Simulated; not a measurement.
The reference is Mn3SnN in the anti-perovskite structure (space group Pm-3m, No. 221; a = 3.817 Å; ferromagnetic). Axes: x, y, z lie along the cube axes.

All numbers come from PBEsol (plane waves to 420 eV, PAW, no spin-orbit coupling).

Strains are applied to the cell and any free atomic positions relax; under biaxial strain the out-of-plane vector relaxes too; under stress the whole cell relaxes.

One change was made to it. Results:

| quantity | base | after |
|---|---|---|
| energy relative to the base (free energy F) | 0 meV/atom | +1.0 meV/atom |
| magnetic state | ferromagnetic | ferromagnetic |
| largest site moment | 0.75 μB | 0.75 μB |

Question: Name the change that was made.
A. biaxial strain −2.11 %, plane normal [001], relaxed out of plane
B. tensor shear ε_xz = +0.76 %
C. uniaxial stress, 8 GPa compression along z

Answer: B, tensor shear ε_xz = +0.76 %. For comparison, the energy relative to the base in the other runs: biaxial strain −2.11 %, plane normal [001], relaxed out of plane gives +16 meV/atom; uniaxial stress, 8 GPa compression along z gives +5.4 meV/atom.

The magnetic state is the one reached from ferromagnetic starting moments. Real Mn3SnN is a antiferromagnet with non-collinear order, much larger Mn moments and a larger cell, so these energies belong to the low-moment ferromagnetic state only. Without a gap, meshes like the base's 12×12×12 leave anisotropic stresses uncertain by several tenths of a GPa, and small strain energies with them. Beyond what the load breaks, stability against distortions was not tested.

The program is a first-principles code.
